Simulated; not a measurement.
**Worked energetics: Si(111):F**

Periodic model of Si(111):F, 3 bilayers (cell 11.5 x 6.6 Å; k mesh 1x2x1). The numbers are results of PBE-D3(BJ) (plane waves to 420 eV, PAW), not measurements. The slab states were run without spin polarisation. Saddle heights at 0 K without zero-point terms (NEB or saddle search) between ends relaxed from single starting guesses; cell and mesh not converged. The saddle order is not shown.

Elementary step: BH3 swaps its H for the surface F.

The adsorption energy of BH3 at the start, against the free BH3 and the surface before it arrives, is -0.28 eV.

Total energies of the cell in eV (only differences have meaning):

```json
[
 {"state": "start", "energy (eV)": "-28048.776"},
 {"state": "top of the barrier", "energy (eV)": "-28048.563"},
 {"state": "end", "energy (eV)": "-28049.198"}
]
```

Problem. Work out the barrier, the reaction energy, the back barrier, whether reaction or desorption wins, the rate at 373 K and the temperature at which it reaches one per second, for an assumed prefactor of 1e13 per second.

Solution. Barrier = -28048.563 - (-28048.776) = 0.21 eV. Reaction energy = -28049.198 - (-28048.776) = -0.42 eV. Back barrier = -28048.563 - (-28049.198) = 0.63 eV.
Against the free BH3 and the slab the top lies at adsorption energy + barrier = -0.28 + 0.21 = -0.07 eV, about level with the separated reactants.
With equal prefactors, reaction over desorption at 373 K = exp((0.28 - 0.21) / 0.0321) = about 10^0.9; desorption usually has the larger prefactor, which lowers this ratio.
With an assumed prefactor of 1e13 per second, the rate at 373 K (kT = 0.0321 eV) is 1e13 x exp(-0.21 / 0.0321) = about 10^10.2 per second, and it reaches one per second at T = 0.21 / (8.617e-5 x ln 1e13) = about 80 K. A hydrogen atom moves in this step, so zero-point energy and tunnelling, left out here, usually make it faster, above all at low temperature.

Here BH3 is the monomer.
